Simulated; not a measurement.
wurtzite ZnS, (10-10) cell, strained to ZnSe (ZnS held in this type, which need not be the stable form; held in plane at the lattice of ZnSe): strain +5.27 and +5.41 % in plane, -3.66 % along the normal after relaxing.

```yaml
crystal:
  lattice:
    - [4.04775, 0.00000, 0.00000]
    - [0.00000, 6.64665, 0.00000]
    - [0.00000, 0.00000, 6.41634]
  atoms:
    - { symbol: Zn, position: [0.00000, 0.00317, 0.99945] }
    - { symbol: S, position: [0.00000, 0.37283, 0.01083] }
    - { symbol: Zn, position: [0.50000, 0.50317, 0.16721] }
    - { symbol: S, position: [0.50000, 0.87283, 0.15584] }
    - { symbol: Zn, position: [0.50000, 0.00317, 0.49945] }
    - { symbol: S, position: [0.50000, 0.37283, 0.51083] }
    - { symbol: Zn, position: [0.00000, 0.50317, 0.66721] }
    - { symbol: S, position: [0.00000, 0.87283, 0.65584] }
```

Levels used, each named beside its values: PBE (plane waves to 420 eV, PAW); PBE with spin-orbit coupling (plane waves to 420 eV, PAW); HSE06 (plane waves to 420 eV, PAW). Geometries and values that name no level are of the first. Values not marked SOC have no spin–orbit coupling; PBE gaps are too small against experiment. Its k-point mesh 8×5×5, Fermi–Dirac width 0.01 eV. HSE06 ran on meshes of its own (5×3×3); its edges and gaps are taken over the mesh and over extra points off it, mostly where PBE has its edges.

All levels ran on one geometry.

| level | mesh | gap (eV) | valence edge over the mean potential (eV) | conduction edge (eV) |
|---|---|---|---|---|
| PBE | 8×5×5 | 1.47 | 1.81 | 3.28 |
| HSE06 | 5×3×3 | 2.63 | 1.11 | 3.74 |
| PBE+SOC | 8×5×5 | 1.47 | 1.81 | 3.28 |
